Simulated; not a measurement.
The parent structure is CsPbCl$_{3}$ in the cubic perovskite structure (space group Pm-3m, No. 221).

```yaml
crystal:
  lattice:
    - [5.61876, 0.00000, 0.00000]
    - [0.00000, 5.61876, 0.00000]
    - [0.00000, 0.00000, 5.61876]
  atoms:
    - { symbol: Cs, position: [0.00000, 0.00000, 0.00000] }
    - { symbol: Pb, position: [0.50000, 0.50000, 0.50000] }
    - { symbol: Cl, position: [0.00000, 0.50000, 0.50000] }
    - { symbol: Cl, position: [0.50000, 0.50000, 0.00000] }
    - { symbol: Cl, position: [0.50000, 0.00000, 0.50000] }
```

Cartesian axes are those of the cell as printed.

Level of theory: PBEsol, scalar-relativistic without spin-orbit coupling, earlier PAW set.

Small strains at fixed cell, atoms relaxed; stresses less that of the base, compression positive, in the order xx, yy, zz, yz, xz, xy:

```csv
strain tensor components (%),stress (GPa)
"0.64, 1.56, -0.84, 1.47, -0.56, -0.10","-0.41, -0.82, 0.34, -0.14, 0.05, 0.01"
"0.00, 0.00, 1.05, 0.00, 0.00, 0.00","-0.08, -0.08, -0.58, 0.00, 0.00, 0.00"
"0.48, -0.59, 0.07, -0.85, 0.24, 0.21","-0.23, 0.31, -0.03, 0.08, -0.02, -0.02"
```

Problem. Extract the cubic elastic constants and what follows from them, and test mechanical stability.

Solution. With σ_ii = C11 ε_ii + C12 (tr ε − ε_ii) and σ_ij = 2 C44 ε_ij (tension positive), least squares gives C11 ≈ 55 GPa, C12 ≈ 6.4 GPa and C44 ≈ 4.7 GPa (good to about 1 GPa or a few per cent; finite strains leave residuals of some hundredths of a GPa). Then B = (C11 + 2 C12)/3 ≈ 23 GPa, C′ = (C11 − C12)/2 ≈ 24 GPa and the Zener ratio C44/C′ ≈ 0.2. The Born criteria for a cubic crystal are met. Phonon stability is a separate test, not made here.

Stability against distortions was not tested. Many cubic perovskites are stable only at high temperature; tilts and polar distortions were not tested. This is not the structure that CsPbCl3 has at room temperature and ambient pressure.
